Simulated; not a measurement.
Input and output of a zone-centre phonon calculation for BaP3 (P1, 8 atoms in the cell).

Method of the run: LDA (PW92), PAW files made with PBE (plane waves).

```yaml
crystal:
  lattice:
    - [5.90003, -3.86693, 0.00000]
    - [5.90003, 3.86693, 0.00000]
    - [-1.83110, 0.00000, 4.42366]
  atoms:
    - { symbol: Ba, position: [0.82759, 0.82320, 0.68539] }
    - { symbol: Ba, position: [0.16874, 0.18002, 0.30647] }
    - { symbol: P, position: [0.58625, 0.58391, 0.95896] }
    - { symbol: P, position: [0.40072, 0.40947, 0.03202] }
    - { symbol: P, position: [0.19218, 0.65355, 0.31000] }
    - { symbol: P, position: [0.82262, 0.35663, 0.72807] }
    - { symbol: P, position: [0.34909, 0.81535, 0.69717] }
    - { symbol: P, position: [0.65281, 0.17787, 0.28191] }
```

Reference input (self-consistent single point, DFT, PBEsol, plane waves, PAW files made with PBE): basis.ecutwfc = 30.9 Ry; kpoints.mp_grid.grid = 3 3 4; hamiltonian.xc = pbesol; hamiltonian.pseudopotentials = {kind: paw} (an earlier, softer set of the program's PAW files); scf.occupations.method = fixed. This run's input differs from it in these lines:

Input:
```diff
@@ -21,3 +21,3 @@
 hamiltonian:
-  xc: pbesol
+  xc: lda
   pseudopotentials:
@@ -28,6 +28,6 @@
     method: fixed
-output:
-  forces: true
-  eigenvalues: true
-  stress: true
+phonons:
+  method: dfpt
+  dielectric: true
+  rigid_motions: translations
```

The program printed (abridged):

```
SCF iter   1: F=—  HF=-15923.512416 eV  |F-HF|=—  |Δ(HF+E_count)|=         —  Δρ=3.88e-2  dr2=1.17e1  ethr=3.10e-3  ⟨swp⟩=6.7  Hψ=2903  notcnv=0  defer=101
all-band conjugate gradients solve this SCF's bands
preconditioner: auto → Resta (q_TF=auto, 2.162 Å⁻¹)
SCF iter   2: F=—  HF=-15920.943865 eV  |F-HF|=—  |Δ(HF+E_count)|=    2.57e0  Δρ=1.75e-2  dr2=9.73e-1  ethr=3.10e-3  ⟨swp⟩=5.6  Hψ=1796  notcnv=0  defer=100
   [... lines left out ...]
SCF iter   8: F=—  HF=-15920.614710 eV  |F-HF|=—  |Δ(HF+E_count)|=   8.72e-5  Δρ=5.46e-6  dr2=9.75e-8  ethr=3.38e-9  ⟨swp⟩=2.1  Hψ=862  notcnv=0  defer=114
SCF iter   9: F=—  HF=-15920.614710 eV  |F-HF|=—  |Δ(HF+E_count)|=   2.17e-9  Δρ=1.41e-6  dr2=4.93e-9  ethr=1.95e-10  ⟨swp⟩=3.1  Hψ=1239  notcnv=0  defer=114
SCF iter  10: F=—  HF=-15920.614710 eV  |F-HF|=—  |Δ(HF+E_count)|=   1.08e-9  Δρ=4.01e-7  dr2=5.92e-10  ethr=9.86e-12  ⟨swp⟩=2.2  Hψ=877  notcnv=0  defer=114
SCF iter  11: F=-15920.614710 eV  HF=-15920.614710 eV  |F-HF|=4.55e-11  |Δ(HF+E_count)|=  3.64e-11  Δρ=1.17e-7  dr2=6.23e-11  ethr=1.00e-12  ⟨swp⟩=24.0  Hψ=6420  notcnv=0
SCF 1 converged in 11 iterations: F = -15920.614710 eV  dr2 = 6.23e-11
DFPT response loops at Γ: preconditioner auto → Resta (q_TF=auto, 2.162 Å⁻¹)  ε∞=9.7 (no band partly filled) …
── the response to a field inside a basis, on 8×8×10 k-points: an SCF that follows is theirs, and a resumed run solves both again ──
── the response to a field inside a basis, on 8×8×10 k-points: an SCF that follows is theirs, and a resumed run solves both again ──
── the response to a field inside a basis, on 6×6×8 k-points: an SCF that follows is theirs, and a resumed run solves both again ──
Crystal: 8 atoms, lattice volume = 201.851 Å³
   [... lines left out ...]
WARN: field response: inside a basis, on 6×6×8 points, memory doesn't hold the 8×8×10 that were asked …
WARN: field response: ε∞ stands inside a basis, on 6×6×8 points …
Free energy (F): -15920.614710 eV
Fermi energy:    7.104083 eV
   [... lines left out ...]
         55.23      1             0.0161
         64.37      1             0.0471
         80.42      1             0.0501
   [... 18 lines left out ...]
  optical modes at Γ + LO–TO along q̂ = [0.0000, 0.0000, 1.0000]:
      ω (cm⁻¹)  modes    IR ((D/Å)²/amu)
         55.26      1             0.0114
         63.98      1             0.1380
         80.51      1             0.0089
   [... 18 lines left out ...]
```

The ground state converged in 11 iterations; the run took 15 over its two SCFs.

Summary of the result:
```
Item                                                                                                                                                                                           Result
----------------------------------------------------------------------------------------  -----------------------------------------------------------------------------------------------------------
Free energy E − TS (on the zero of these files)                                                                                                                                        -15920.6147 eV
Top of the valence band (on the code's own zero)                                                                                                                                              7.10 eV
Gap on the k-point mesh                                                                                                                                                                       0.64 eV
Zone-centre frequencies (cm⁻¹; negative means imaginary)                                  0, 0, 0, 55, 64, 80, 83, 96, 103, 106, 144, 152, 165, 193, 217, 229, 285, 292, 335, 378, 381, 427, 477, 540
ε∞ on 6×6×8 k-points, which may be far from converged in small-gap cells (xx, yy, zz)                                                                                             10.2, 10.9, 11.4
Born charges at this mesh (mean of the diagonal, e)                                                                             Ba 2.95, Ba 3.01, P 0.04, P -0.07, P -1.47, P -1.47, P -1.48, P -1.50
```

The starting cell comes from a database of computed structures (which also holds hypothetical and non-ambient phases and stackings), without a prior relaxation at this level. Its atoms were displaced at random from the sites of space group no. 12, which leaves forces of up to 1.7 eV/Å in the PBEsol reference run. The frequencies are thus those of this displaced geometry, not the normal modes of BaP3 at equilibrium. The frequencies listed for the zone centre hold no LO-TO term.

Cost on one core of a shared machine: roughly 10 min.
